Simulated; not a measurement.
Input:

```xyz
8
Lattice="3.0524 0.0000 0.0000 0.0000 3.0237 4.3092 0.0000 -3.0237 4.3092" Properties=species:S:1:pos:R:3 pbc="T T T"
N      1.5262     0.0000     5.3725
N      0.0000     1.6968     3.3566
N      0.0000    -1.6968     3.3566
N      1.5262     0.0000     0.9081
B      0.0000     0.0000     8.5363
Ga     1.5262     1.5040     6.4718
Ga     1.5262    -1.5040     6.4718
Ga     0.0000     0.0000     4.3093
```

No spin polarisation.

The values are results of r2SCAN, PAW, 500 eV (no spin-orbit coupling), earlier PAW set, not measurements. Settings: 11×7×7 k-points, 0.05 eV Fermi–Dirac smearing.

Task: Predict the gap character, valence-band top at Γ, band gap and electron mass.

Result: Gap character (in this cell's own zone, which can be folded): direct at Γ
Valence-band top at Γ (three highest levels, from the VBM): 0.00, -0.17, -0.29 eV
Band gap: 2.56 eV
Electron mass: 0.24 mₑ along a, 0.27 mₑ along b, 0.25 mₑ along c (at Γ)

Each cell is one ordered arrangement of few atoms, which overstates ordering effects compared with a random alloy. Effective masses come from finite differences of ±0.01 Å⁻¹. No phonon test of stability was made. The cell was made from GaN by this change: x(B) = 0.25, 8 atoms, Amm2.
